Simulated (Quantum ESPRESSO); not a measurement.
A self-consistent single point of GaSe (P6_3/mmc, 8 atoms in the cell) with Quantum ESPRESSO.

Computed with revPBE, GBRV 1.5 ultrasoft (PBE) pseudopotentials (plane waves; Quantum ESPRESSO).

```xyz
8
Lattice="3.7726 0.0000 0.0000 -1.8863 3.2671 0.0000 0.0000 0.0000 16.5256" Properties=species:S:1:pos:R:3 pbc="T T T"
Ga     0.0000     2.1781     2.9108
Ga     1.8863     1.0890    13.6148
Ga     1.8863     1.0890    11.1736
Ga     0.0000     2.1781     5.3520
Se     0.0000     2.1781    10.0167
Se     1.8863     1.0890     6.5089
Se     1.8863     1.0890     1.7539
Se     0.0000     2.1781    14.7717
```

Reference input (self-consistent single point, DFT, revPBE, plane waves, GBRV 1.5 ultrasoft (PBE) pseudopotentials): ecutwfc = 50 Ry; ecutrho = 250 Ry; occupations = fixed; input_dft = revpbe; potentials = {Ga: ga_pbe_v1.4.uspp.F.UPF, Se: se_pbe_v1.uspp.F.UPF}; K_POINTS = automatic 4 4 1 0 0 0; nbnd = 52; conv_thr = 1e-09 Ry; mixing_beta = 0.5. This run's input differs from it in these lines:

```diff
@@ -21,3 +21,2 @@
 &electrons
- conv_thr = 1.0d-9
  mixing_beta = 0.5
```

Log, with long lists cut:

```
     Self-consistent Calculation

     iteration #  1     ecut=    50.00 Ry     beta= 0.50

     total energy              =   -1829.54508183 Ry
     estimated scf accuracy    <      16.24036339 Ry

     iteration #  2     ecut=    50.00 Ry     beta= 0.50

     total energy              =   -1835.50783094 Ry
     estimated scf accuracy    <       5.68982782 Ry

     iteration #  3     ecut=    50.00 Ry     beta= 0.50

     total energy              =   -1836.49990325 Ry
     estimated scf accuracy    <       0.92942601 Ry

   [... 4 blocks of this kind left out ...]

     iteration #  8     ecut=    50.00 Ry     beta= 0.50

     total energy              =   -1836.60686930 Ry
     estimated scf accuracy    <       0.00003997 Ry

     iteration #  9     ecut=    50.00 Ry     beta= 0.50
     End of self-consistent calculation

     highest occupied, lowest unoccupied level (ev):     6.2523    7.3983

!    total energy              =   -1836.60687817 Ry
     estimated scf accuracy    <       0.00000073 Ry

     convergence has been achieved in   9 iterations

     Forces acting on atoms (cartesian axes, Ry/au):

     atom    1 type  1   force =     0.00000000   -0.00000000    0.00381943
     atom    2 type  1   force =     0.00000000    0.00000000   -0.00381943
     atom    3 type  1   force =     0.00000000   -0.00000000    0.00381943
     atom    4 type  1   force =    -0.00000000   -0.00000000   -0.00381943
     atom    5 type  2   force =     0.00000000    0.00000000   -0.01068559
     atom    6 type  2   force =    -0.00000000   -0.00000000    0.01068559
   [... lines left out ...]

     Total force =     0.022695     Total SCF correction =     0.002199

          total   stress  (Ry/bohr**3)                   (kbar)     P=       36.02
   0.00026032   0.00000000   0.00000000           38.29        0.00        0.00
   0.00000000   0.00026032   0.00000000            0.00       38.29        0.00
   0.00000000   0.00000000   0.00021394            0.00        0.00       31.47

   JOB DONE.
```

The run converged in 9 iterations. Against the reference run the free energy hardly moves (within 1 meV/atom), the pressure goes from 3.75 to 3.60 GPa, the largest force moves little (0.273 to 0.275 eV/Å) and the gap on the mesh stays at 1.146 eV.

The starting cell comes from a database of computed structures (which also holds hypothetical and non-ambient phases and stackings), without a prior relaxation at this level. With a pressure of about 4 GPa the cell is away from its equilibrium volume at this level.

Cost on one core of a shared machine: roughly 50 s.
